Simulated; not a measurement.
**Pressure series in Tl**

Take Tl in the hcp (Mg type) structure (space group P6_3/mmc, No. 194) as the base.

```yaml
crystal:
  lattice:
    - [3.51996, 0.00000, 0.00000]
    - [-1.75998, 3.04838, 0.00000]
    - [0.00000, 0.00000, 5.60163]
  atoms:
    - { symbol: Tl, position: [0.33333, 0.66667, 0.75000] }
    - { symbol: Tl, position: [0.66667, 0.33333, 0.25000] }
```

Cell and atoms are relaxed at each pressure.

Computed with Kohn–Sham DFT with the r2SCAN functional, run with PAW and 500 eV plane waves, no spin-orbit coupling.

Notes on the quantities. enthalpy: H = E + PV relative to the base's energy.

```
variant           c/a ratio  lattice parameter a        enthalpy
----------------  ---------  -------------------  --------------
base                  1.591              3.520 Å               –
pressure −2 GPa       1.570              3.630 Å   -0.39 eV/atom
pressure −1 GPa       1.584              3.566 Å   -0.19 eV/atom
pressure 3 GPa        1.603              3.423 Å   +0.54 eV/atom
pressure 7 GPa        1.612              3.336 Å   +1.21 eV/atom
pressure 15 GPa       1.626              3.222 Å   +2.44 eV/atom
pressure 30 GPa       1.638              3.094 Å   +4.51 eV/atom
pressure 50 GPa       1.641              2.993 Å   +7.00 eV/atom
pressure 75 GPa       1.644              2.907 Å   +9.84 eV/atom
pressure 100 GPa      1.646              2.844 Å  +12.48 eV/atom
```

Load acts through the strain it causes; cell and atoms are relaxed under it. Whether these cells are dynamically stable was not tested. Competing high-pressure phases were not computed.
